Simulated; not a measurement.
**What uniaxial stress, 2 GPa compression along x does to MgS**

The reference is MgS in the rock salt structure (space group Fm-3m, No. 225; a = 5.182 Å). Axes: x, y, z lie along the cube axes.

Modification: uniaxial stress, 2 GPa compression along x; all other stress components relax to zero.

Method: Kohn–Sham DFT with the PBEsol functional, run with PAW and 420 eV plane waves, scalar-relativistic without spin-orbit coupling. Γ-centred 11×11×11 mesh, Fermi–Dirac width 0.05 eV.

```json
[
 {"quantity": "volume per atom", "base": "17.39 Å³", "changed": "17.26 Å³", "shift": "-0.135 Å³"},
 {"quantity": "shortest interatomic distance", "base": "2.591 Å", "changed": "2.556 Å", "shift": "-0.035 Å"},
 {"quantity": "energy relative to the base (free energy F)", "base": "0 meV/atom", "changed": "+1.5 meV/atom", "shift": "+1.5 meV/atom"},
 {"quantity": "band gap", "base": "2.73 eV", "changed": "2.66 eV", "shift": "-0.07 eV"},
 {"quantity": "gap character", "base": "indirect, Γ → X", "changed": "indirect, Γ → M", "shift": "–"},
 {"quantity": "smallest direct gap", "base": "3.69 eV", "changed": "3.73 eV", "shift": "+0.04 eV"},
 {"quantity": "electron mass", "base": "0.53 mₑ along k, 0.29 mₑ across (at X)", "changed": "0.51 mₑ along k, 0.30 mₑ across (at M, which is the cubic cell's X point along x)", "shift": "–"},
 {"quantity": "valence-band top at Γ (three highest levels, from the VBM)", "base": "0.00, 0.00, 0.00 eV", "changed": "0.00, 0.00, -0.08 eV", "shift": "–"},
 {"quantity": "strain response (xx, yy, zz)", "base": "–", "changed": "(−1.37, +0.30, +0.30) %", "shift": "–"},
 {"quantity": "secant Young's modulus along x", "base": "–", "changed": "150 GPa", "shift": "–"},
 {"quantity": "mean lateral Poisson ratio", "base": "–", "changed": "0.22", "shift": "–"}
]
```

Masses are band curvatures over ±0.01 Å⁻¹ around the edge. Along k means along the line from Γ to the band edge. Stability under load was not tested beyond the relaxation. k-point labels follow each cell's own Brillouin zone.
